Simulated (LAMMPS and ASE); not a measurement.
Interatomic potentials scored against PBE on 6 thermal frames of CoSi (B20), 64 atoms, from CHGNet MD at 300 K and 0 GPa (started from the crystal; by its diffusion the run was solid).

Reference: DFT, PBE, plane waves, the unnamed code's default PAW set, run with the unnamed code at one k-point, whose own sampling error enters the misses (most for metals); rms force 0.72 eV/Å, static pressure 0.2 GPa, which carries the basis error of a finite cutoff. Potentials ran in LAMMPS and ASE. The frames were drawn by CHGNet 0.3.0, so their thermal displacements are those of that potential, not of PBE. The MPtrj networks were trained on PBE and PBE+U, and their training set holds relaxations of crystals, many of these compositions among them. Potentials trained on another functional, or fitted to measurement, also carry the gap between that and the reference.

- CHGNet r2SCAN: CHGNet transfer-learned on r2SCAN data
- SevenNet-0: SevenNet-0, trained on MPtrj
- SevenNet-l3i5: SevenNet-l3i5, trained on MPtrj
- CHGNet 0.3.0: CHGNet 0.3.0, trained on MPtrj (PBE and PBE+U)

| potential | force RMSE (eV/Å) | RMSE over rms force | force correlation | relative energy RMSE (meV/atom) | static pressure miss (GPa) |
|---|---|---|---|---|---|
| SevenNet-l3i5 | 0.13 | 0.18 | 0.99 | 0.45 | +0.8 |
| SevenNet-0 | 0.13 | 0.18 | 0.99 | 0.54 | +1.4 |
| CHGNet 0.3.0 | 0.31 | 0.43 | 0.98 | 1.7 | -0.5 |
| CHGNet r2SCAN | 0.58 | 0.81 | 0.83 | 3.0 | -6.3 |
